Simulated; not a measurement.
## Cu: energy against volume

Cu (fcc, Fm-3m, 11.440 Å³/atom at rest, cube axes along x, y and z) under an equal strain ε along all three axes. r2SCAN in a plane-wave DFT program (PAW, default set), 500 eV, 32×32×32 Γ-centred mesh, Fermi-Dirac smearing 0.10 eV; ions are relaxed within the symmetry of each cell.

Here V stands for volume and E for E less E0.

| volume (Å³/atom) | E less E0 (meV/atom) | pressure (GPa) |
|---|---|---|
| 10.441 | ? | ? |
| 10.767 | 22.52 | 11.50 |
| 10.932 | 12.37 | 8.28 |
| 11.100 | 5.35 | 5.29 |
| 11.269 | 1.28 | 2.54 |
| 11.440 | 0.00 | -0.01 |
| 11.612 | 1.34 | -2.35 |
| 11.786 | 5.14 | -4.51 |
| 11.962 | 11.25 | -6.50 |
| 12.140 | 19.53 | -8.33 |

Taking the third-order Birch-Murnaghan form, a cubic in V^(-2/3) for E over the 9 complete rows: With u = V^(-2/3) - 0.197, the rows have u = 0.008086, 0.006018, 0.003964, 0.001950, -0.000038, -0.001988, -0.003912, -0.005810, -0.007684. Least squares gives E = 0.004 - 8.19·u + 337297·u² + 990469·u³. Residuals (row less fit): 0.005, -0.016, 0.017, 0.002, -0.005, -0.006, 0.001, 0.007, -0.003; standard error 0.012 (degrees of freedom: 5). Its minimum lies at u = 0.000012, so V0 = (0.197012)^(-3/2) = 11.44. There d²E/du² = 674700 and d³E/du³ = 5943000, so B0 = (4/9) × 11.44^(-7/3) × 674700 × 0.160218 = 163 GPa (the last factor turns the table's units into GPa).

Predict the withheld E at V = 10.441 from the fit, and compare with the calculation.

u = 0.012333, so E = 0.004 - 8.19 × 0.012333 + 337297 × 0.012333² + 990469 × 0.012333³ = 53.065 meV/atom. The calculation gives 53.02 meV/atom, 0.045 meV/atom below the prediction (0.1 % of the calculated value). The row lies outside the fitted rows, so this is an extrapolation. From the scatter of the fitted rows alone, a prediction at this place has a standard error of 0.056 meV/atom, so the miss is 0.8 times that.

In a metal these values are sensitive to mesh and smearing; energies are taken to zero smearing, stresses follow the free energy. Other structures, which can take over under pressure, weren't tried. Rows are the converged runs of the series near zero and its far end; series whose fitted rows scatter by over a few per cent of the range, as at a crossing or softening among them, aren't shown in this form.
